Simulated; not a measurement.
Starting structure for Br on the 1x1 (0001) surface of hcp Ti, one in a 1x1 cell, started at the site 'hollow Ti-Ti-Ti over Ti at depth 2.2 Å'.

```yaml
crystal:
  lattice:
    - [2.93864, 0.00000, 0.00000]
    - [-1.46932, 2.54493, 0.00000]
    - [0.00000, 0.00000, 26.00000]
  atoms:
    - { symbol: Ti, position: [0.66667, 0.33333, 0.36988] }
    - { symbol: Ti, position: [0.33333, 0.66667, 0.45305] }
    - { symbol: Ti, position: [0.66667, 0.33333, 0.54695] }
    - { symbol: Ti, position: [0.33333, 0.66667, 0.63012] }
    - { symbol: Br, position: [0.66667, 0.33333, 0.71935] }
```

Method: PBE (plane waves to 420 eV, PAW).

Set-up: 5 atoms, 6.8 Å thick at the start under the adsorbate (thin: gaps and levels are the slab's own); mesh 12x12x1; 0.1 eV smearing; dipole correction on; 2 atoms held, the rest relaxed; start symmetry kept, larger cells not searched; no spin, no spin-orbit, no U, no dispersion correction. Held atoms (counted from 1): 1, 2.

Problem. Which atoms move most when this structure relaxes, how far, and what energy is gained?

Solution. the energy falls by 0.52 eV. At the end it is bonded to 3 Ti. In PBE this state lies 0.06 eV over the lowest of the starts that converged ('bridge Ti-Ti (span 2.9 Å)'). Moves over a fifth of the largest (Å, atoms counted from 1):

```json
[
 {"atom": "Br5", "Δx": "0.00", "Δy": "0.00", "Δz": "-0.35"},
 {"atom": "Ti4", "Δx": "0.00", "Δy": "0.00", "Δz": "0.08"}
]
```

Path of the relaxation:

```csv
step,E − E_final (eV),largest force component (eV/Å)
1,0.518,1.980
2,0.026,0.571
3,0.013,0.513
4,0.000,0.007
5,0.000,0.008
```
